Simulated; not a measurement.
The parent structure is TiB₂ (space group P6/mmm, No. 191).

```
CELL_PARAMETERS angstrom
      3.01738     0.00000     0.00000
     -1.50869     2.61313     0.00000
      0.00000     0.00000     3.18507
ATOMIC_POSITIONS crystal
  Ti 0.00000 0.00000 0.00000
  B  0.33333 0.66667 0.50000
  B  0.66667 0.33333 0.50000
```

Cartesian axes are those of the cell as printed.

All numbers come from PBEsol, PAW, 420 eV (no SOC).

Strains are applied to the cell and any free atomic positions relax; under biaxial strain the out-of-plane vector relaxes too.

One change was made to it. Results:

The shortest interatomic distance falls by 0.073 Å, from 1.742 Å to 1.669 Å; the pressure (mean of the normal stresses, compression positive) goes from zero to 23.0 GPa; the band gap stays zero.

Q: Name the change that was made.
A) tensor shear ε_xz = +2.61 %
B) isotropic strain −0.86 %
C) biaxial strain −4.21 %, plane normal [001], relaxed out of plane

A: C, biaxial strain −4.21 %, plane normal [001], relaxed out of plane. For comparison, the pressure in the other runs: isotropic strain −0.86 % gives 7.3 GPa; tensor shear ε_xz = +2.61 % gives 0.9 GPa.

A case with no gap was solved on a k-mesh chosen for an insulator, which is coarse for it. Without a gap, meshes like the base's 13×13×10 leave anisotropic stresses uncertain by several tenths of a GPa, and small strain energies with them. No phonon test of stability was made. The final runs are not spin-polarised.
